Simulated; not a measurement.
# PbSe: biaxial strain −2.50 %, plane normal [111], relaxed out of plane

The reference is PbSe in the rock salt structure (space group Fm-3m, No. 225; a = 6.178 Å). Axes: x, y, z lie along the cube axes.

Now apply this change: compressive biaxial strain of 2.50 % in the plane normal to [111], as in epitaxy on a mismatched substrate; the out-of-plane cell vector and the atoms relax.

Calculations: r2SCAN (PAW; 500 eV plane waves; no spin-orbit coupling). k-mesh 9×9×9 (Γ-centred); smearing 0.05 eV (Fermi–Dirac).

The volume per atom shrinks by 0.735 Å³ to 28.74 Å³ and the shortest interatomic distance decreases by 0.024 Å (3.089 Å → 3.065 Å). The energy grows by 8.9 meV/atom and the band gap falls by 0.443 eV, from 0.67 eV to 0.22 eV. The gap character is indirect, T → L and the smallest direct gap shrinks by 0.141 eV to 0.52 eV. The valley order (the lowest conduction-band minima on the path, energy above the VBM, named in the base's zone) becomes L along [1-1-1] 0.22 eV; L along [111] 0.63 eV; a point along [1-10], about 0.6 Å⁻¹ from Γ 1.00 eV (base: L along ⟨111⟩ 0.67 eV; a point along ⟨110⟩, about 0.6 Å⁻¹ from Γ 1.46 eV) and the out-of-plane strain amounts to +2.57 %. The ratio −ε⊥/ε∥ amounts to 1.03.

Spin-orbit coupling, missing from the scalar runs, can matter with Pb. Whether these cells are dynamically stable was not tested. A zero or small gap of PbSe under biaxial strain −2.50 %, plane normal [111], relaxed out of plane can be the functional's error rather than a property of the material. Labels are those of the standard path for the cell's own space group.
